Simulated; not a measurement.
## A computed series for CuI: response to strain

Base system: CuI in the zinc blende structure (space group F-43m, No. 216).

```yaml
crystal:
  lattice:
    - [0.00000, 2.96966, 2.96966]
    - [2.96966, 0.00000, 2.96966]
    - [2.96966, 2.96966, 0.00000]
  atoms:
    - { symbol: Cu, position: [0.00000, 0.00000, 0.00000] }
    - { symbol: I, position: [0.25000, 0.25000, 0.25000] }
```

Strains are applied to the cell and any free atomic positions relax.

All numbers come from PBEsol (PAW; 420 eV plane waves; spin-orbit coupling left out).

```json
[
 {"change": "base", "electron mass": "0.14 mₑ (at Γ)", "band gap": "1.17 eV", "volume per atom": "26.19 Å³", "pressure": "0.00 GPa"},
 {"change": "isotropic strain −2.50 %", "electron mass": "0.15 mₑ (at Γ)", "band gap": "1.40 eV", "volume per atom": "24.27 Å³", "pressure": "4.57 GPa"},
 {"change": "isotropic strain −2.00 %", "electron mass": "0.15 mₑ (at Γ)", "band gap": "1.35 eV", "volume per atom": "24.65 Å³", "pressure": "3.50 GPa"},
 {"change": "isotropic strain −1.50 %", "electron mass": "0.14 mₑ (at Γ)", "band gap": "1.31 eV", "volume per atom": "25.03 Å³", "pressure": "2.52 GPa"},
 {"change": "isotropic strain −1.00 %", "electron mass": "0.14 mₑ (at Γ)", "band gap": "1.26 eV", "volume per atom": "25.41 Å³", "pressure": "1.61 GPa"},
 {"change": "isotropic strain −0.50 %", "electron mass": "0.14 mₑ (at Γ)", "band gap": "1.22 eV", "volume per atom": "25.80 Å³", "pressure": "0.77 GPa"},
 {"change": "isotropic strain +1.00 %", "electron mass": "0.14 mₑ (at Γ)", "band gap": "1.09 eV", "volume per atom": "26.98 Å³", "pressure": "-1.36 GPa"},
 {"change": "isotropic strain +1.50 %", "electron mass": "0.14 mₑ (at Γ)", "band gap": "1.05 eV", "volume per atom": "27.39 Å³", "pressure": "-1.96 GPa"},
 {"change": "isotropic strain +2.50 %", "electron mass": "0.14 mₑ (at Γ)", "band gap": "…", "volume per atom": "28.20 Å³", "pressure": "…"},
 {"change": "isotropic strain +3.00 %", "electron mass": "0.14 mₑ (at Γ)", "band gap": "0.94 eV", "volume per atom": "28.62 Å³", "pressure": "-3.47 GPa"}
]
```

**Question.** Some entries are withheld; estimate them.

**Answer.** 
- isotropic strain +2.50 %, band gap: 0.98 eV
- isotropic strain +2.50 %, pressure: -3.01 GPa

Spin-orbit coupling, missing from the scalar runs, can matter with I. Masses are band curvatures over ±0.01 Å⁻¹ around the edge. No phonon test of stability was made. The final runs are not spin-polarised.
